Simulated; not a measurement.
Unnamed-code run on the (110) slab of GaN (cut from a parent of space group no. 216; 24 atoms in the cell): self-consistent single point.

Level of theory: RPBE, PAW files made with PBE (plane waves; the unnamed code).

```yaml
crystal:
  lattice:
    - [4.46193, 0.00000, 0.00000]
    - [0.00000, 6.31012, 0.00000]
    - [0.00000, 0.00000, 17.96730]
  atoms:
    - { symbol: Ga, position: [0.00000, 0.62500, 0.36697] }
    - { symbol: Ga, position: [0.50000, 0.37500, 0.27828] }
    - { symbol: Ga, position: [0.50000, 0.87500, 0.27828] }
    - { symbol: Ga, position: [0.00000, 0.12500, 0.36697] }
    - { symbol: Ga, position: [0.00000, 0.12500, 0.54434] }
    - { symbol: Ga, position: [0.50000, 0.87500, 0.45566] }
    - { symbol: Ga, position: [0.50000, 0.37500, 0.45566] }
    - { symbol: Ga, position: [0.00000, 0.62500, 0.54434] }
    - { symbol: Ga, position: [0.00000, 0.62500, 0.72172] }
    - { symbol: Ga, position: [0.50000, 0.37500, 0.63303] }
    - { symbol: Ga, position: [0.50000, 0.87500, 0.63303] }
    - { symbol: Ga, position: [0.00000, 0.12500, 0.72172] }
    - { symbol: N, position: [0.75000, 0.62500, 0.27828] }
    - { symbol: N, position: [0.25000, 0.87500, 0.36697] }
    - { symbol: N, position: [0.25000, 0.37500, 0.36697] }
    - { symbol: N, position: [0.75000, 0.12500, 0.27828] }
    - { symbol: N, position: [0.75000, 0.12500, 0.45566] }
    - { symbol: N, position: [0.25000, 0.37500, 0.54434] }
    - { symbol: N, position: [0.25000, 0.87500, 0.54434] }
    - { symbol: N, position: [0.75000, 0.62500, 0.45566] }
    - { symbol: N, position: [0.75000, 0.62500, 0.63303] }
    - { symbol: N, position: [0.25000, 0.87500, 0.72172] }
    - { symbol: N, position: [0.25000, 0.37500, 0.72172] }
    - { symbol: N, position: [0.75000, 0.12500, 0.63303] }
```

Reference input (self-consistent single point, DFT, revPBE, plane waves, PAW files made with PBE): kpoints.mp_grid.grid = 3 3 1; hamiltonian.xc = revpbe; hamiltonian.pseudopotentials = {kind: paw} (the program's default PAW files); scf.occupations.method = cold; scf.occupations.width = 0.2 eV. This run's input differs from it in these lines:

Unnamed-code input:
```diff
@@ -34,3 +34,3 @@
 hamiltonian:
-  xc: revpbe
+  xc: rpbe
   pseudopotentials:
```

Output (repeated stretches shortened):

```
SCF iter   1: F=—  HF=-50119.073607 eV  |F-HF|=—  |Δ(HF+E_count)|=         —  Δρ=1.26e-1  dr2=1.01e2  ethr=3.10e-3  ⟨swp⟩=7.0  Hψ=2164  notcnv=0  defer=1
all-band conjugate gradients solve this SCF's bands
preconditioner: auto → Resta (q_TF=auto, 2.368 Å⁻¹)
SCF iter   2: F=—  HF=-50092.140468 eV  |F-HF|=—  |Δ(HF+E_count)|=    2.69e1  S|Δr|=   5.60e-2  Δρ=4.38e-2  dr2=4.33e0  ethr=3.10e-3  ⟨swp⟩=3.2  Hψ=1190  notcnv=0  defer=80
   [... lines left out ...]
SCF iter  15: F=—  HF=-50091.817273 eV  |F-HF|=—  |Δ(HF+E_count)|=   1.92e-6  S|Δr|=   7.68e-9  Δρ=8.84e-6  dr2=5.84e-7  ethr=1.43e-11  ⟨swp⟩=4.0  Hψ=1395  notcnv=0
SCF iter  16: F=—  HF=-50091.817273 eV  |F-HF|=—  |Δ(HF+E_count)|=   1.58e-7  S|Δr|=   1.50e-9  Δρ=3.82e-6  dr2=1.27e-7  ethr=1.43e-11  ⟨swp⟩=3.0  Hψ=995  notcnv=0
SCF iter  17: F=-50091.817273 eV  HF=-50091.817273 eV  |F-HF|=2.77e-9  |Δ(HF+E_count)|=   2.49e-9  S|Δr|=  5.00e-10  Δρ=1.15e-6  dr2=1.29e-8  ethr=1.43e-11  ⟨swp⟩=7.8  Hψ=2126  notcnv=0
SCF 1 converged in 17 iterations: F = -50091.817273 eV  dr2 = 1.29e-8
Stability not checked (fill_not_monotonic)
Free energy (F): -50091.817273 eV
F+E_penalty+E_count: -50091.817273 eV  (lagrangian_ev)
Internal energy: -50091.817273 eV  (E = F + TS)
E sigma→0 (E₀):  -50091.817273 eV
Fermi energy:    3.558972 eV
Smearing:        width narrowed from 0.2000 eV (input) to 0.1130 eV after iteration 12, whose occupations did not sum to the number of electrons (Fermi level …
--- Forces (eV/Å), atoms counted from 1 ---
  atom   1  Ga    -0.50864753     0.00000000    -0.50594462
   [... lines left out ...]
  atom  24  N     -0.53019966     0.00000000     0.46795879
--- Stress (GPa, compression-positive) ---
        3.003424      -0.000000       0.000000
        0.000000       5.811756       0.000000
        0.000000       0.000000       3.834910
  P = ⅓ Tr σ = 4.2167 GPa (42.167 kbar)
  The stress holds the Pulay correction. Without it, at fixed plane waves, as pw.x and ABINIT print it: P = 4.0689 GPa
```

The run converged in 17 iterations. Against the reference run the largest force goes from 2.362 to 2.319 eV/Å and the gap on the mesh moves little (0.889 to 0.893 eV).

The starting cell comes from a database of computed structures (which also holds hypothetical and non-ambient phases and stackings), without a prior relaxation at this level. The slab is cut from that crystal, and its faces are unrelaxed. Its lattice was rescaled in the plane by a random factor within 2.5 % of one. Spin polarisation is off, though cut faces can carry moments; a gap of a slab can lie between surface states. Forces in this geometry exceed 1 eV/Å.

Cost on one core of a shared machine: roughly 40 s.
